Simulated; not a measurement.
**Point defect Y_Si in 3C silicon carbide**

Level of theory: PBE, PAW (plane waves to 420 eV). Cell: 64 sites, 2×2×2 repeats of a cell of 8 atoms; final energies on a 2×2×2 shifted mesh. Site at the start: the Si site. Energies of charged states are corrected for periodic images (point charge plus alignment at distant sites). Dielectric constants: PBE linear response of the host. Host gap at this level: 1.37 eV. A cell of this size leaves errors of a few tenths of an eV. The semilocal functional narrows the gap, so deep levels can fall outside it. Spin–orbit coupling is left out. Each state is the lowest found from its start.

Formation energies E_f are given with the Fermi level at the valence-band maximum. Chemical conditions: C-rich (Δμ(Si) = -0.41 eV, Δμ(Y) = -0.93 eV, bounded by Y5Si3 (P6_3/mcm); only phases computed here count, gases as isolated molecules at 0 K); Si-rich (Δμ(Si) = 0.00 eV, Δμ(Y) = -1.17 eV, bounded by Y5Si3 (P6_3/mcm); only phases computed here count, gases as isolated molecules at 0 K). Reference phases: Si: silicon, Y: hcp Y.

Charges with a result: +1, 0, −1. Others weren't obtained, and one of them could lie lower, also by skipping a charge.

| charge | moment (μB) | largest move off a lattice site (Å) | image correction with alignment (eV) | E_f, C-rich (eV) | E_f, Si-rich (eV) |
|---|---|---|---|---|---|
| +1† | not spin-polarised | 0.44 | 0.43 | – | – |
| 0 | 1.0 | 0.47 | 0.00 | 4.91 | 5.56 |
| −1 | not spin-polarised | 0.31 | -0.11 | 5.42 | 6.07 |

† Not settled in this cell, so no level is given: charge +1: level within 0.1 eV of a band edge or past it.

Transition levels above the valence-band maximum: ε(0/−1) = 0.51 eV. On the lower envelope of the bound states, inside the gap: (0/−1) at 0.51 eV.

Flagged in the runs: a doubtful potential alignment, a strain field that reaches the edge of the cell.
